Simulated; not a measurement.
The parent structure is MgSe in the rock salt structure (space group Fm-3m, No. 225; a = 5.472 Å).

Structures relaxed with DFT with r2SCAN, PAW potentials and a 500 eV plane-wave cutoff, no spin-orbit coupling.

Base:

Simulated powder pattern, Cu Kα, λ = 1.54184 Å (kinematic, ideal powder, no thermal factors, no anomalous dispersion; the 10 strongest lines at most, above 2 %, up to 2θ = 90°):

```csv
2θ (°),I/Imax (%),hkl
28.25,51,(111)
32.73,100,(200)
46.96,71,(220)
55.71,23,(311)
58.42,24,(222)
68.60,11,(400)
75.77,9.5,(331)
78.10,31,(420)
87.28,23,(422)
```

After one change:

Simulated powder pattern, Cu Kα, λ = 1.54184 Å (kinematic, ideal powder, no thermal factors, no anomalous dispersion; the 10 strongest lines at most, above 2 %, up to 2θ = 90°):

```json
[
 {"2θ (°)": "28.83", "I/Imax (%)": "52"},
 {"2θ (°)": "33.42", "I/Imax (%)": "100"},
 {"2θ (°)": "47.98", "I/Imax (%)": "71"},
 {"2θ (°)": "56.95", "I/Imax (%)": "22"},
 {"2θ (°)": "59.73", "I/Imax (%)": "24"},
 {"2θ (°)": "70.20", "I/Imax (%)": "11"},
 {"2θ (°)": "77.60", "I/Imax (%)": "9.5"},
 {"2θ (°)": "80.01", "I/Imax (%)": "31"},
 {"2θ (°)": "89.53", "I/Imax (%)": "24"}
]
```

**Question.** What was done to the base?
A. isotropic strain −2.00 %
B. isotropic strain −1.50 %
C. isotropic strain −2.50 %
D. isotropic strain −0.50 %

**Answer.** A, isotropic strain −2.00 %. Its volume per atom is 19.28 Å³ against 20.48 Å³, and its space group is Fm-3m (No. 225).

No phonon test of stability was made.
